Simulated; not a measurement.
**ZnS (P6₃mc, No. 186, 12 atoms in the cell; start mp-9946; 6H polytype, not the high-temperature 2H wurtzite phase): properties by level of theory**

| level (code) | equilibrium lattice constant a (Å) | c axis length (Å) |
|---|---|---|
| PBEsol | ___ | ___ |
| PBE-D3(BJ) | 3.799 | ___ |
| r²SCAN+rVV10 | ___ | ___ |

Complete the blanks.


- PBEsol, equilibrium lattice constant a (Å): 3.786
- PBEsol, c axis length (Å): 18.577
- PBE-D3(BJ), c axis length (Å): 18.648
- r²SCAN+rVV10, equilibrium lattice constant a (Å): 3.794
- r²SCAN+rVV10, c axis length (Å): 18.621

Caveats: the relaxation could not lower the start's symmetry, so the cell can be a saddle point above a distorted one (PBEsol, PBE-D3(BJ), r²SCAN+rVV10). The program's density-functional and Hartree–Fock values are scalar-relativistic unless marked +SOC, with PAW data made under PBE.

Static lattice: no zero-point or thermal effects.

A start named mp-… is a Materials Project structure, which need not be a measured phase.
